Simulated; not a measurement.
```
CELL_PARAMETERS angstrom
      3.44444     0.00000     0.00000
     -1.72222     2.98297     0.00000
      0.00000     0.00000    14.11158
ATOMIC_POSITIONS crystal
  Be 0.00000 0.00000 0.00033
  S  0.00000 0.00000 0.15055
  Be 0.66667 0.33333 0.20064
  S  0.66667 0.33333 0.35018
  Be 0.33333 0.66667 0.40013
  S  0.33333 0.66667 0.54975
  Be 0.00000 0.00000 0.59968
  S  0.00000 0.00000 0.74929
  Be 0.66667 0.33333 0.79957
  S  0.66667 0.33333 0.94989
```

Values marked by level come from PBE (plane waves to 420 eV, PAW); HSE06 (plane waves to 420 eV, PAW). Geometries and values that name no level are of the first. Scalar-relativistic, without spin–orbit coupling; PBE gaps are too small against experiment. Its k-point mesh 9×9×2, Fermi–Dirac width 0.01 eV. HSE06 ran on meshes of its own (6×6×1); its edges and gaps are taken over the mesh and over extra points off it, mostly where PBE has its edges.

Question: Which polytype is this, and how does it compare with the cubic form?

Answer: BeS 5H (hccch), stacking ACBAC, hexagonality 40 %, space group P3m1 (a stacking that need not occur in nature); +2.3 meV/atom against 3C, layer spacing over a = 0.8194 (ideal 0.8165), PBE gap 3.37 eV, HSE06 gap 4.34 eV.
